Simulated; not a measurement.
The parent structure is Ba in the bcc (W type) structure (space group Im-3m, No. 229).

```
Ba
1.0
   -2.53437     2.53437     2.53437
    2.53437    -2.53437     2.53437
    2.53437     2.53437    -2.53437
Ba
1
Direct
  0.00000   0.00000   0.00000
```

The other end (x = 1) is Be in the bcc (W type) structure (space group Im-3m, No. 229; a model cell, its experimental status unchecked): 7.81 Å³/atom, gap zero; this end may not be an ambient phase.

Computed with r2SCAN (PAW; 500 eV plane waves; spin-orbit coupling left out).

For the base:

| Property | Value |
|---|---|
| Shortest interatomic distance | 4.390 Å |
| Space group | Im-3m (No. 229) |

The change: a fraction x = 0.667 of the Ba sites is given to Be, ordered in a cell of 3 atoms (starting symmetry P-3m1) and fully relaxed.

Starting cell:

```xyz
3
Lattice="-1.8879 1.8879 1.8879 -3.7758 -3.7758 0.0000 3.7758 0.0000 3.7758" Properties=species:S:1:pos:R:3 pbc="T T T"
Be     0.0000     0.0000     0.0000
Ba     0.0000     0.0000     3.7758
Be    -1.8879    -1.8879     1.8879
```

Predict the new mixing energy, shortest interatomic distance, deviation of the volume from the linear and space group.

The mixing energy comes out as +0.51 eV/atom (to 0.01 eV only: unlike meshes or grids) (against an end that may be hypothetical); the shortest interatomic distance falls by 2.063 Å, from 4.390 Å to 2.327 Å; the deviation of the volume from the linear (Vegard-type) interpolation amounts to -12.0 %; the space group changes from Im-3m (No. 229) to P6/mmm (No. 191).

These are small ordered cells, not random alloys; other orderings at the same x differ. Stability against distortions was not tested. Under x(Be) = 0.667, 3 atoms, P-3m1 the cell changed shape so far that it is another structure. This is not the structure that Be has at room temperature and ambient pressure.
